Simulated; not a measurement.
One structure in several materials: (110) film, 7 layers, bare. Model cells with vacuum, each cut from its own PBE crystal and relaxed in the symmetry of the start; in-plane lattice held, smallest surface cell. Spin was allowed only where a name says so.

Candidates: Ca (fcc); Pt (fcc); Pb (fcc); Al (fcc). Spin-orbit coupling is left out.

### Question
Put the candidates in order of work function, lowest first, for PBE.

### Answer
Ca (fcc) (2.8 eV), Pb (fcc) (3.7 eV), Al (fcc) (4.0 eV), Pt (fcc) (5.2 eV)
